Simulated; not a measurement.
This concerns the formation energy of CaB2 (P6/mmm) from the elements. Reaction: 2 B (R-3m) + Ca (fcc) → CaB2 (P6/mmm). Negative: the products are lower in energy. The value is per atom of the solid.

CaB2 (P6/mmm), 3 atoms in the cell; this is a structure built by hand that this text hasn't matched to a measured one, k-point mesh 12×12×8 on the run's own vectors.
```
CELL_PARAMETERS angstrom
      3.22042     0.00000     0.00000
     -1.61021     2.78896     0.00000
      0.00000     0.00000     4.06798
ATOMIC_POSITIONS crystal
  Ca 0.00000 0.00000 0.00000
  B  0.33333 0.66667 0.50000
  B  0.66667 0.33333 0.50000
```

B (R-3m), 12 atoms in the cell, k-point mesh 8×8×8 on the run's own vectors. Conventional cell: a = b = 4.8984 Å, c = 12.5457 Å, α = β = 90.00°, γ = 120.00°.

Ca (fcc, Fm-3m), 1 atom in the cell, k-point mesh 18×18×18 on the run's own vectors. Conventional cell: a = b = c = 5.526 Å, α = β = γ = 90.00°.

Plane-wave PAW calculations with the program, its PAW set soft_1, cutoff 420 eV. The structures are at rest with PBE. Neutral cells; Fermi-Dirac smearing of at most 0.10 eV in the solids, energies taken to zero width. A dispersion term (D3(BJ), or D4 for r2SCAN) was computed beside these levels and is taken off wherever the name lacks it. Space groups of crystals are read within 0.01 Å. Static lattices, no vibrational contributions. The structures are the rest points that the relaxations reached, not proven lowest.

Task: Estimate the value that PBE returns for this input.

Result: -0.14 eV/atom, for 2 B (R-3m) + Ca (fcc) → CaB2 (P6/mmm).
